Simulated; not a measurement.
```yaml
crystal:
  lattice:
    - [-5.55242, 5.54882, 5.55060]
    - [5.55242, -5.54883, 5.55060]
    - [5.55242, 5.54883, -5.55060]
  atoms:
    - { symbol: Zn, position: [0.00214, 0.25975, 0.75010] }
    - { symbol: Zn, position: [0.99917, 0.49900, 0.49848] }
    - { symbol: Zn, position: [0.99139, 0.74030, 0.25029] }
    - { symbol: Zn, position: [0.26108, 0.00178, 0.76053] }
    - { symbol: Zn, position: [0.00755, 0.00744, 0.00795] }
    - { symbol: Zn, position: [0.23892, 0.24945, 0.49070] }
    - { symbol: Zn, position: [0.23930, 0.49202, 0.23988] }
    - { symbol: Zn, position: [0.49245, 0.75040, 0.74989] }
    - { symbol: Zn, position: [0.26070, 0.75058, 0.00272] }
    - { symbol: Zn, position: [0.50861, 0.00890, 0.49891] }
    - { symbol: Zn, position: [0.50083, 0.24931, 0.24983] }
    - { symbol: Zn, position: [0.74960, 0.49312, 0.73958] }
    - { symbol: Zn, position: [0.49786, 0.49796, 0.00760] }
    - { symbol: Zn, position: [0.75040, 0.73998, 0.49352] }
    - { symbol: Zn, position: [0.75061, 0.00043, 0.26012] }
    - { symbol: Zn, position: [0.74939, 0.25950, 0.99982] }
    - { symbol: S, position: [0.25000, 0.49999, 0.99999] }
    - { symbol: S, position: [0.24680, 0.74718, 0.75005] }
    - { symbol: Se, position: [0.25000, 0.00003, 0.50003] }
    - { symbol: S, position: [0.50268, 0.25265, 0.00520] }
    - { symbol: S, position: [0.25320, 0.25326, 0.25038] }
    - { symbol: Se, position: [0.49780, 0.49723, 0.75022] }
    - { symbol: Se, position: [0.49747, 0.74776, 0.49506] }
    - { symbol: Se, position: [0.75000, 0.00502, 0.00502] }
    - { symbol: S, position: [0.50246, 0.00251, 0.24970] }
    - { symbol: S, position: [0.75285, 0.25272, 0.75021] }
    - { symbol: S, position: [0.75000, 0.49460, 0.49460] }
    - { symbol: Se, position: [0.00253, 0.74759, 0.00029] }
    - { symbol: S, position: [0.74715, 0.74735, 0.24987] }
    - { symbol: Se, position: [0.00220, 0.00242, 0.74943] }
    - { symbol: S, position: [0.99732, 0.25252, 0.49997] }
    - { symbol: S, position: [0.99754, 0.49724, 0.25005] }
```

The mixing enthalpy is taken against the end members in the zinc blende type, relaxed in the same cell and mesh.

Computed with PBE (plane waves to 420 eV, PAW). Spin–orbit coupling is left out; PBE gaps are too small against experiment. Its k-point mesh 3×3×3, Fermi–Dirac width 0.01 eV.

Give the composition and order of this alloy cell, and its volume, bond lengths, mixing enthalpy and gap.

A 32-atom cell of Zn(S,Se) started in the zinc blende structure, site fractions S 0.625, Se 0.375, short-range order -0.07 in the first shell of the mixed sites (0 is random, a negative value favours unlike neighbours), space group C2 at the end.
- volume per atom: 21.38 Å³
- S–Zn bonds: 2.370 Å on average, from 2.352 to 2.395 (40)
- Se–Zn bonds: 2.463 Å on average, from 2.453 to 2.472 (24)
- mixing enthalpy per site of the mixed sublattice: 15 meV
- departure of the mean lattice parameter from Vegard's line: under 0.15 %, inside the noise of the relaxations
- PBE gap over the mesh and listed points off it: 1.60 eV
- gap bowing from this cell (PBE): 0.4 eV
